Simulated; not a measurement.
# Free zigzag chain of Ca atoms

Calculation: PBE (plane waves to 420 eV, PAW). Mesh 1×1×46. No spin polarisation, so a magnetic state wasn't tested. Isolated but for its images some 11 Å away. A hypothetical model. Only distortions within the start's symmetry and period were free. Pairing along the axis, which can open a gap, is among the distortions not tried.

```
Item                                                                                                                 Value
--------------------------------------------------------------------  ----------------------------------------------------
period along the axis (2 atoms)                                                                                    3.879 Å
PBE gap                                                                                               none (under 0.01 eV)
crossings of the Fermi level between Γ and the zone edge (49 points)  3, each for both spins (ideal conductance 3 × 2e²/h)
```

```
CELL_PARAMETERS angstrom
     13.50000     0.00000     0.00000
      0.00000    11.00000     0.00000
      0.00000     0.00000     3.87880
ATOMIC_POSITIONS crystal
  Ca 0.38202 0.50000 0.00000
  Ca 0.61798 0.50000 0.50000
```
